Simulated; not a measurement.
**(MgO)6/(TiC)6 rock salt (001) superlattice on MgO**

A (001) superlattice of 6 layers of MgO and 6 of TiC (both in the rock salt type), in-plane lattice that of MgO; the cell holds Mg6O6Ti6C6. TiC is a metal, and barriers are from its Fermi level to the edges of the other layer.

Level of theory: PBE (plane waves to 420 eV, PAW). Spin–orbit coupling is left out; the runs are not spin-polarised. Its k-point mesh 12×12×2, Fermi–Dirac width 0.05 eV.

The period is 26.13 Å and the in-plane lattice vector comes out as 3.008 Å. The strain of bulk TiC held on this lattice, in plane and along the normal is -1.83 %, then +0.88 %, the hole barrier (PBE) comes out as 2.20 eV and the electron barrier (PBE) is 2.27 eV.

```yaml
crystal:
  lattice:
    - [3.00776, 0.00000, 0.00000]
    - [0.00000, 3.00776, 0.00000]
    - [0.00000, 0.00000, 26.12994]
  atoms:
    - { symbol: Mg, position: [0.00000, 0.00000, 0.00095] }
    - { symbol: O, position: [0.50000, 0.50000, 0.00118] }
    - { symbol: Mg, position: [0.50000, 0.50000, 0.08253] }
    - { symbol: O, position: [0.00000, 0.00000, 0.08252] }
    - { symbol: Mg, position: [0.00000, 0.00000, 0.16396] }
    - { symbol: O, position: [0.50000, 0.50000, 0.16396] }
    - { symbol: Mg, position: [0.50000, 0.50000, 0.24534] }
    - { symbol: O, position: [0.00000, 0.00000, 0.24534] }
    - { symbol: Mg, position: [0.00000, 0.00000, 0.32676] }
    - { symbol: O, position: [0.50000, 0.50000, 0.32678] }
    - { symbol: Mg, position: [0.50000, 0.50000, 0.40835] }
    - { symbol: O, position: [0.00000, 0.00000, 0.40812] }
    - { symbol: Ti, position: [0.00000, 0.00000, 0.49617] }
    - { symbol: C, position: [0.50000, 0.50000, 0.49523] }
    - { symbol: Ti, position: [0.50000, 0.50000, 0.57944] }
    - { symbol: C, position: [0.00000, 0.00000, 0.57876] }
    - { symbol: Ti, position: [0.00000, 0.00000, 0.66289] }
    - { symbol: C, position: [0.50000, 0.50000, 0.66270] }
    - { symbol: Ti, position: [0.50000, 0.50000, 0.74641] }
    - { symbol: C, position: [0.00000, 0.00000, 0.74660] }
    - { symbol: Ti, position: [0.00000, 0.00000, 0.82986] }
    - { symbol: C, position: [0.50000, 0.50000, 0.83054] }
    - { symbol: Ti, position: [0.50000, 0.50000, 0.91313] }
    - { symbol: C, position: [0.00000, 0.00000, 0.91407] }
```
